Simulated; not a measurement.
Surface dipole of F on the unreconstructed (110) surface of bcc W against coverage, at the site 'top W', the lowest in the largest cell among the sites where it stayed whole and in place in three cells or more (slabs this thin don't tell apart sites within some 0.05 eV). Each cell holds one F; the change of the work function counts from the clean slab in the same cell, the adsorption energy from ½ F2(g) (no zero-point or thermal terms).

Computed with PBE (plane waves to 420 eV, PAW).

Slabs of 4 planes (6.6 Å), the lower half held, dipole-corrected, Fermi-Dirac smearing 0.1 eV, no spin-orbit coupling.

```tsv
area an adsorbate A (Å²)	k-mesh	Δφ (eV)	E_ads (eV)	moment of the cell (μB)
64.5	4x4	0.30	-3.78	no spin
28.7	6x6	0.64	-3.77	no spin
14.3	6x12	1.28	-3.70	no spin
```

Work out the dipole that each adsorbate adds along the outward normal, from the Helmholtz relation, and say how it changes with coverage.

A sheet of dipoles p at n = 1/A per area shifts the vacuum level, Δφ = −e n p/ε₀, so p = −ε₀ A Δφ/e with ε₀ = 0.005526 e/(V·Å) and 1 e·Å = 4.803 D. A = 64.5 Å²: p = -0.107 e·Å = -0.51 D. A = 28.7 Å²: p = -0.102 e·Å = -0.49 D. A = 14.3 Å²: p = -0.101 e·Å = -0.49 D. The dipole points into the surface at the lowest coverage (positive end inward, raising the work function) and keeps 95 % of that size in the densest layer.

Topping's model of dipoles that weaken each other is not fitted: it wants three cells n × n with a clear dipole that keeps its sign and shrinks with coverage.

Binding. From the thinnest to the densest layer E_ads moves by 0.08 eV: binding is weaker in the densest layer. The slabs are thin and the meshes differ from cell to cell, which leaves some hundredths of an eV open.
